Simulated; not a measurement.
The parent structure is Sr in the fcc (Cu type) structure (space group Fm-3m, No. 225; a = 6.100 Å).

The other end (x = 1) is Mg in the fcc (Cu type) structure (space group Fm-3m, No. 225; a model cell, its experimental status unchecked): 22.77 Å³/atom, gap zero; this end may not be an ambient phase.

Computed with DFT with r2SCAN, PAW potentials and a 500 eV plane-wave cutoff, without spin-orbit coupling, earlier PAW set.

For the base:

The volume per atom comes out as 56.75 Å³.

It is then changed as follows: Mg replaces 25.0 % of the Sr, ordered in a cell of 4 atoms (starting symmetry Pmmm) and fully relaxed.

Tabulated Pauling electronegativity and covalent radius: Sr 0.95, 1.95 Å; Mg 1.31, 1.41 Å.

Starting cell:

```xyz
4
Lattice="0.0000 -2.8896 -2.8896 -5.7792 0.0000 0.0000 0.0000 5.7792 -5.7792" Properties=species:S:1:pos:R:3 pbc="T T T"
Sr     0.0000     0.0000     0.0000
Sr    -2.8896     2.8896    -5.7792
Mg     0.0000     2.8896    -2.8896
Sr    -2.8896     0.0000    -2.8896
```

Q: Estimate the effect on the volume per atom.

A: The volume per atom shrinks by 9.82 Å³, from 56.75 Å³ to 46.93 Å³.

These are small ordered cells, not random alloys; other orderings at the same x differ. Stability against distortions was not tested. Under x(Mg) = 0.25, 4 atoms, Pmmm the cell changed shape so far that it is another structure. This is not the structure that Mg has at room temperature and ambient pressure.
